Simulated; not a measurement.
Consider SnS (space group Pnma, No. 62; a = 10.9116 Å, b = 3.9534 Å, c = 4.1121 Å).

Method: PBEsol-D3(BJ), spin-orbit coupling left out.

Base values:

* **Gap between the host's bands**: 0.30 eV

It is then changed as follows: electron doping at 7.0×10^21 cm⁻³ (1.24 per cell), with a uniform compensating background at fixed cell and a 300 K Fermi–Dirac width.

Problem. How does this affect the largest internal atomic displacement?

Solution. The largest internal atomic displacement amounts to 0.084 Å.

Problem. Estimate the effect on the Fermi level from band edge.

Solution. The Fermi level relative to the doped band's edge (positive inside the band; to 0.05 eV) is +0.85 eV.

Problem. What happens to the gap between the host's bands?

Solution. The gap between the host's bands becomes zero (base: 0.30 eV).

Carriers are added with a uniform compensating background; total energy and stress of such cells depend on the potential's zero and are not compared; many-body gap narrowing is missing at this level. Whether these cells are dynamically stable was not tested. The final runs are not spin-polarised. Gaps under 0.05 eV, about the width of the smearing, are given as zero.
